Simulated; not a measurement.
VN under a change: V → In

The parent structure is VN in the rock salt structure (space group Fm-3m, No. 225; a = 4.103 Å; weakly magnetic (sensitive to the mesh)).

Modification: every V is replaced by In; the structure is relaxed again.

The values are results of plane-wave PAW DFT at the r2SCAN level (unnamed code 500 eV), no spin-orbit coupling, not measurements. Γ-centred 12×12×12 mesh, Fermi–Dirac width 0.05 eV, for the changed cell.

| quantity | base | changed | shift |
|---|---|---|---|
| volume per atom | 8.63 Å³ | 12.61 Å³ | +3.98 Å³ |
| density | 6.25 g/cm³ | 8.48 g/cm³ | +2.235 g/cm³ |
| lattice parameter a | 4.103 Å | 4.655 Å | +0.552 Å |
| space group | Fm-3m (No. 225) | Fm-3m (No. 225) | – |
| shortest interatomic distance | 2.051 Å | 2.328 Å | +0.2762 Å |
| band gap | zero | 0.42 eV | – |
| gap character | absent | indirect, L → Γ | – |
| electron mass | – | 0.087 mₑ (at Γ) | – |

The magnetic state is the one reached from the starting moments; the real material's order can differ, and small cells can't hold many antiferromagnetic ones. Effective masses come from finite differences of ±0.01 Å⁻¹. Stability against distortions was not tested. Seeded moments were not kept for the base. This is not the structure that InN has at room temperature and ambient pressure.
